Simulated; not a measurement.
Band offset of AlP/ZnS (001) on ZnS by the potential line-up, from a (001) superlattice of 6 double layers of AlP and 6 of ZnS (both in the zinc blende type), in-plane lattice that of ZnS; at each interface one plane holds the two cations half and half, in a 2x1 pattern; the cell holds Zn12Al12P12S12. Offsets are the edge of ZnS less that of AlP.

Methods: PBE (plane waves to 420 eV, PAW); HSE06 (plane waves to 420 eV, PAW). Geometries and values that name no level are of the first. Spin–orbit coupling is left out; PBE gaps are too small against experiment. Its k-point mesh 3×6×1, Fermi–Dirac width 0.01 eV. HSE06 ran on meshes of its own (5×5×4); its edges and gaps are taken over the mesh and over extra points off it, mostly where PBE has its edges.

| quantity (eV) | AlP | ZnS |
|---|---|---|
| valence edge over the bulk's mean potential (HSE06) | 2.313 | 1.463 |
| conduction edge over the same (HSE06) | 4.531 | 4.689 |

In the superlattice the mean electrostatic potential energy in ZnS lies -0.362 eV against that in AlP (PBE).

Q: Work out the offsets and the type of alignment.

A: Valence: 1.463 − (2.313) + (-0.362) = -1.212 eV. Conduction: 4.689 − (4.531) + (-0.362) = -0.204 eV. The junction is type II (staggered).
